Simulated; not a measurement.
Ge: pressure series

The parent structure is Ge (space group P4_32_12, No. 96).

Space group P4₃2₁2 (No. 96); a = 5.929 Å, b = 5.929 Å, c = 6.954 Å, α = 90.00°, β = 90.00°, γ = 90.00°

```json
[
 {"atom": "Ge", "site": "4a", "symmetry": "..2", "x": "0.0884", "y": "0.0884", "z": "0.0000"},
 {"atom": "Ge", "site": "8b", "symmetry": "1", "x": "0.1719", "y": "0.3691", "z": "0.2577"}
]
```

Cell and atoms are relaxed at each pressure.

The values are results of plane-wave PAW DFT at the PBEsol level (unnamed code 420 eV), without spin-orbit coupling, not measurements.

Candidates:
(a) P = −2 GPa
(b) P = 5 GPa
(c) P = 1.5 GPa

Before the change:

- Width of the top valence band: 1.02 eV

Task: Order them by width of the top valence band, lowest first.

Result: (a) P = −2 GPa (0.99 eV), (c) P = 1.5 GPa (1.06 eV), (b) P = 5 GPa (1.20 eV)

Relaxations keep the symmetry of their start, so a distortion to a lower symmetry or another phase is not found.
